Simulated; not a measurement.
An H-capped wurtzite BeO nanowire along [0001], 48 atoms a period besides the caps, stretched and compressed along its axis from its relaxed period of 4.344 Å, atoms relaxed at each length.

Calculation: PBE (plane waves to 420 eV, PAW). Mesh 1×1×8. No spin polarisation. It repeats along c; a and b span vacuum. An idealised model, cut from the bulk lattice. It keeps the symmetry and period of its start, so it need not be a minimum against all distortions. Buckling under compression is shut out by symmetry and the short period. Energies are free energies at a Fermi–Dirac width of 0.02 eV, from the unstrained cell.

| strain (%) | energy (meV a period) | axial force (nN) | PBE gap (eV) |
|---|---|---|---|
| -3.0 | +375 | -9.44 | 6.04 |
| -1.5 | +91 | -4.54 | 5.88 |
| 0.0 | 0 | -0.01 | 5.72 |
| +1.5 | … | … | … |
| +3.0 | +325 | +7.66 | 5.41 |
| +6.0 | … | … | … |

Task: Fill in the missing entries.

Result: 
- +1.5, energy (meV a period): +85
- +1.5, axial force (nN): +4.10
- +1.5, PBE gap (eV): 5.57
- +6.0, energy (meV a period): +1184
- +6.0, axial force (nN): +13.08
- +6.0, PBE gap (eV): 5.13
